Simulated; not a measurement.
Calculation: PBE (plane waves to 420 eV, PAW).

Electrostatic potential energy of an electron, averaged over planes parallel to the surface, in eV from the Fermi level, for O on the 1x1 (100) surface of rock-salt TiC (cut with top plane C + Ti), one in a 2x2 cell, started at the site 'bridge C-Ti (span 2.2 Å)':

(z (Å), V (eV)): (5.10, 4.46); (5.38, 4.46); (5.67, 4.46); (5.95, 4.45); (6.23, 4.45); (6.52, 4.44); (6.80, 4.42); (7.08, 4.39); (7.37, 4.31); (7.65, 4.14); (7.93, 3.78); (8.22, 3.01); (8.50, 1.36); (8.78, -2.58); (9.07, -9.86); (9.35, -15.96); (9.63, -16.14); (9.92, -11.10); (10.20, -5.18); (10.48, -1.31); (10.77, -1.41); (11.05, -5.94); (11.33, -13.03); (11.62, -17.42); (11.90, -15.38); (12.18, -8.84); (12.47, -2.95); (12.75, -0.70); (13.03, -2.90); (13.32, -8.76); (13.60, -15.35); (13.88, -17.48); (14.17, -13.17); (14.45, -6.11); (14.73, -1.58); (15.02, -1.49); (15.30, -5.45); (15.58, -11.60); (15.87, -16.70); (16.15, -16.37); (16.43, -10.25); (16.72, -3.64); (17.00, -0.45); (17.28, 1.10); (17.57, 2.54); (17.85, 3.85); (18.13, 4.40); (18.42, 4.58); (18.70, 4.64); (18.98, 4.67); (19.27, 4.68); (19.55, 4.69); (19.83, 4.69); (20.12, 4.69); (20.40, 4.69); (20.68, 4.69); (20.97, 4.69); (21.25, 4.69); (21.53, 4.69)

Model: 33-atom slab, 6.6 Å thick at the start under the adsorbate (thin: gaps and levels are the slab's own), 5x5x1 mesh, Fermi-Dirac 0.1 eV, dipole correction, 16 atoms held, the rest relaxed; symmetry of the start imposed; no spin, no spin-orbit, no U, no dispersion correction. At the end it is bonded to C + 3 Ti. In PBE it is, or lies within 0.03 eV of, the lowest of the starts that converged.

The vacuum level lies 4.69 eV above the Fermi level over the top face and 4.46 eV above it under the bottom face.
